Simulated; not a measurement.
Band offset of InP/CdS (001) on InP by the potential line-up, from a (001) superlattice of 6 double layers of InP and 6 of CdS (both in the zinc blende type), in-plane lattice that of InP; at each interface one plane holds the two anions half and half, in a 2x1 pattern; the cell holds S12P12In12Cd12 (CdS held in this type, which need not be the stable form). Offsets are the edge of CdS less that of InP.

Methods: PBE (plane waves to 420 eV, PAW); HSE06 (plane waves to 420 eV, PAW). Geometries and values that name no level are of the first. No spin–orbit coupling; PBE gaps are too small against experiment. Its k-point mesh 3×6×1, Fermi–Dirac width 0.01 eV. HSE06 ran on meshes of its own (5×5×4); its edges and gaps are taken over the mesh and over extra points off it, mostly where PBE has its edges.

| quantity (eV) | InP | CdS |
|---|---|---|
| valence edge over the bulk's mean potential (HSE06) | 2.807 | 0.261 |
| conduction edge over the same (HSE06) | 3.991 | 2.269 |

In the superlattice the mean electrostatic potential energy in CdS lies +1.938 eV against that in InP (PBE).

Question: Work out the offsets and the type of alignment.

Answer: Valence: 0.261 − (2.807) + (+1.938) = -0.608 eV. Conduction: 2.269 − (3.991) + (+1.938) = +0.216 eV. The junction is type I (straddling).
